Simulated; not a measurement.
Starting structure for a constructed model of the (111) surface of fcc Ni, ferromagnetic, from a spin-polarised start, a layer of Cr in place of the second plane (bottom of the slab: a bare face, its two planes held).

```xyz
6
Lattice="2.4886 0.0000 0.0000 -1.2443 2.1552 0.0000 0.0000 0.0000 26.5000" Properties=species:S:1:pos:R:3 pbc="T T T"
Ni     0.0000     1.4368     8.0802
Ni     1.2443     0.7184    10.1121
Ni     0.0000     0.0000    12.1440
Ni     0.0000     1.4368    14.1760
Cr     1.2443     0.7184    16.2979
Ni     0.0000     0.0000    18.4198
```

Calculation: PBE (plane waves to 420 eV, PAW).

Model: 6-atom slab, 10.3 Å thick at the start (thin: gaps and levels are the slab's own), 17x17x1 mesh, Fermi-Dirac 0.1 eV, dipole correction, 2 atoms held, the rest relaxed; symmetry of the start imposed; spin-polarised, no spin-orbit, no U. Held atoms (counted from 1): 1, 2.

Task: Which atoms move most when this structure relaxes, how far, and what energy is gained?

Result: the energy falls by 0.060 eV. The run ends with a moment of 2.4 μB a cell: the Cr moment, started against those of Ni, has all but vanished (0.07 μB), and other magnetic states may lie lower. It is one candidate, not shown to be the stable structure of the face. Moves over a fifth of the largest (Å, atoms counted from 1):

```json
[
 {"atom": "Ni6", "Δx": "0.00", "Δy": "0.00", "Δz": "-0.16"},
 {"atom": "Cr5", "Δx": "0.00", "Δy": "0.00", "Δz": "-0.05"},
 {"atom": "Ni4", "Δx": "0.00", "Δy": "0.00", "Δz": "0.03"}
]
```

Path of the relaxation:

```
step  E − E_final (eV)  largest force component (eV/Å)
----  ----------------  ------------------------------
1                0.060                           0.644
2                0.012                           0.306
3                0.000                           0.043
4                0.000                           0.005
```
